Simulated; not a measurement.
Consider VN in the rock salt structure (space group Fm-3m, No. 225; a = 4.117 Å).

Method: PBE/PAW, no spin-orbit coupling, earlier PAW set.

One change was made to it. Results:

| quantity | base | after |
|---|---|---|
| shortest interatomic distance | 2.058 Å | 2.211 Å |
| density | 6.18 g/cm³ | 8.22 g/cm³ |

Question: Which of these changes matches the shifts?
A) V → Ta
B) V → Be
C) V → Nb
D) N → I

Answer: C, V → Nb. For comparison, the density in the other runs: V → Be gives 2.96 g/cm³; N → I gives 5.66 g/cm³; V → Ta gives 15.04 g/cm³.

Other magnetic orders, which the real material may have, were not ruled out. Whether these cells are dynamically stable was not tested. As relaxed here, BeN and VI are hypothetical phases, not in the database extracts checked. Starting moments died away, wholly or in part, for the base; another magnetic solution may exist. Spin-polarised in the final run: VI; the other runs are not. An odd electron count without spin: BeN. This is not the structure that TaN has at room temperature and ambient pressure.
